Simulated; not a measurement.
A structure of GaS on WTe2 (WTe2 trigonal-prismatic (1H), a metastable form; the planes next to the gap being Te below and S above; layers strained to one cell) off equilibrium:

```yaml
crystal:
  lattice:
    - [3.51016, 0.00000, 0.00000]
    - [-1.75508, 3.03989, 0.00000]
    - [0.00000, 0.00000, 29.36000]
  atoms:
    - { symbol: Te, position: [0.66667, 0.33333, 0.30654] }
    - { symbol: W, position: [0.33333, 0.66667, 0.36819] }
    - { symbol: Te, position: [0.66667, 0.33333, 0.42984] }
    - { symbol: S, position: [0.00000, 0.00000, 0.53542] }
    - { symbol: Ga, position: [0.33333, 0.66667, 0.57255] }
    - { symbol: Ga, position: [0.33333, 0.66667, 0.65634] }
    - { symbol: S, position: [0.00000, 0.00000, 0.69346] }
```

Method: PBE (plane waves to 420 eV, PAW). No spin–orbit coupling. Its k-point mesh 9×9×1, Fermi–Dirac width 0.01 eV. A dipole correction is on.

**Question.** What forces act on the atoms (eV/Å, in the order given)?

**Answer.** 
```csv
atom,Fx,Fy,Fz
Te1,0.000,0.000,-0.354
W2,0.000,0.000,-0.001
Te3,0.000,0.000,0.077
S4,0.000,0.000,-0.283
Ga5,0.000,0.000,0.472
Ga6,0.000,0.000,-0.393
S7,0.000,0.000,0.482
```
